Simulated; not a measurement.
Band offsets of HgSe less MgTe at a (001) junction, both in the zinc blende type (MgTe held in this type, which need not be the stable form) on the lattice of MgTe, left-anion interfaces, from a 6/6 superlattice relaxed at PBE. Every level ran on that geometry; hybrids on coarser meshes.

Values marked by level come from PBE (plane waves to 420 eV, PAW); HSE06 (plane waves to 420 eV, PAW); HSE06 with spin-orbit coupling (plane waves to 420 eV, PAW). Geometries and values that name no level are of the first. Values not marked SOC have no spin–orbit coupling. Its k-point mesh 7×7×1, Fermi–Dirac width 0.01 eV. HSE06 ran on meshes of its own (4×4×3, 4×4×1); its edges and gaps are taken over the mesh and over extra points off it, mostly where PBE has its edges.

| level | valence offset (eV) | conduction offset (eV) | alignment |
|---|---|---|---|
| HSE06 | +0.86 | – | – |
| HSE06+SOC | +0.68 | -2.15 | type I |

Question: Why is there no PBE row?

Answer: PBE closes the gap, or all but closes it, in a layer or in the superlattice, so band counts don't tell its edges and its line-up can't be trusted.
